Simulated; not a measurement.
Start of a relaxation of (SrO)7/(BaO)7 rock salt (110) superlattice on BaO:

```yaml
crystal:
  lattice:
    - [3.94120, 0.00000, 0.00000]
    - [0.00000, 5.57372, 0.00000]
    - [0.00000, 0.00000, 25.87459]
  atoms:
    - { symbol: Sr, position: [0.00000, 0.00000, 0.00000] }
    - { symbol: O, position: [0.00000, 0.50000, 0.00000] }
    - { symbol: Sr, position: [0.50000, 0.50000, 0.06670] }
    - { symbol: O, position: [0.50000, 0.00000, 0.06670] }
    - { symbol: Sr, position: [0.00000, 0.00000, 0.13339] }
    - { symbol: O, position: [0.00000, 0.50000, 0.13339] }
    - { symbol: Sr, position: [0.50000, 0.50000, 0.20009] }
    - { symbol: O, position: [0.50000, 0.00000, 0.20009] }
    - { symbol: Sr, position: [0.00000, 0.00000, 0.26679] }
    - { symbol: O, position: [0.00000, 0.50000, 0.26679] }
    - { symbol: Sr, position: [0.50000, 0.50000, 0.33349] }
    - { symbol: O, position: [0.50000, 0.00000, 0.33349] }
    - { symbol: Sr, position: [0.00000, 0.00000, 0.40018] }
    - { symbol: O, position: [0.00000, 0.50000, 0.40018] }
    - { symbol: Ba, position: [0.50000, 0.50000, 0.47161] }
    - { symbol: O, position: [0.50000, 0.00000, 0.47161] }
    - { symbol: Ba, position: [0.00000, 0.00000, 0.54777] }
    - { symbol: O, position: [0.00000, 0.50000, 0.54777] }
    - { symbol: Ba, position: [0.50000, 0.50000, 0.62393] }
    - { symbol: O, position: [0.50000, 0.00000, 0.62393] }
    - { symbol: Ba, position: [0.00000, 0.00000, 0.70009] }
    - { symbol: O, position: [0.00000, 0.50000, 0.70009] }
    - { symbol: Ba, position: [0.50000, 0.50000, 0.77625] }
    - { symbol: O, position: [0.50000, 0.00000, 0.77625] }
    - { symbol: Ba, position: [0.00000, 0.00000, 0.85241] }
    - { symbol: O, position: [0.00000, 0.50000, 0.85241] }
    - { symbol: Ba, position: [0.50000, 0.50000, 0.92857] }
    - { symbol: O, position: [0.50000, 0.00000, 0.92857] }
```

The numbers are results of PBE (plane waves to 420 eV, PAW), not measurements. Spin–orbit coupling is left out. Its k-point mesh 6×4×1, Fermi–Dirac width 0.01 eV.

Held fixed: cell quantities a, b, angles; free forces relaxed under 0.02 eV/Å.

Question: What does it relax into, and how much energy is released?

Answer: The energy falls by 0.111 eV, and the end has space group Pmmm, which the start had and the run cannot lower.

```yaml
crystal:
  lattice:
    - [3.94120, 0.00000, 0.00000]
    - [0.00000, 5.57372, 0.00000]
    - [0.00000, 0.00000, 26.19516]
  atoms:
    - { symbol: Sr, position: [0.00000, 0.00000, 0.99661] }
    - { symbol: O, position: [0.00000, 0.50000, 0.99830] }
    - { symbol: Sr, position: [0.50000, 0.50000, 0.06478] }
    - { symbol: O, position: [0.50000, 0.00000, 0.06398] }
    - { symbol: Sr, position: [0.00000, 0.00000, 0.13228] }
    - { symbol: O, position: [0.00000, 0.50000, 0.13262] }
    - { symbol: Sr, position: [0.50000, 0.50000, 0.20009] }
    - { symbol: O, position: [0.50000, 0.00000, 0.20009] }
    - { symbol: Sr, position: [0.00000, 0.00000, 0.26790] }
    - { symbol: O, position: [0.00000, 0.50000, 0.26757] }
    - { symbol: Sr, position: [0.50000, 0.50000, 0.33541] }
    - { symbol: O, position: [0.50000, 0.00000, 0.33621] }
    - { symbol: Sr, position: [0.00000, 0.00000, 0.40357] }
    - { symbol: O, position: [0.00000, 0.50000, 0.40188] }
    - { symbol: Ba, position: [0.50000, 0.50000, 0.47498] }
    - { symbol: O, position: [0.50000, 0.00000, 0.47289] }
    - { symbol: Ba, position: [0.00000, 0.00000, 0.54946] }
    - { symbol: O, position: [0.00000, 0.50000, 0.55063] }
    - { symbol: Ba, position: [0.50000, 0.50000, 0.62503] }
    - { symbol: O, position: [0.50000, 0.00000, 0.62452] }
    - { symbol: Ba, position: [0.00000, 0.00000, 0.70009] }
    - { symbol: O, position: [0.00000, 0.50000, 0.70009] }
    - { symbol: Ba, position: [0.50000, 0.50000, 0.77515] }
    - { symbol: O, position: [0.50000, 0.00000, 0.77566] }
    - { symbol: Ba, position: [0.00000, 0.00000, 0.85073] }
    - { symbol: O, position: [0.00000, 0.50000, 0.84956] }
    - { symbol: Ba, position: [0.50000, 0.50000, 0.92521] }
    - { symbol: O, position: [0.50000, 0.00000, 0.92729] }
```
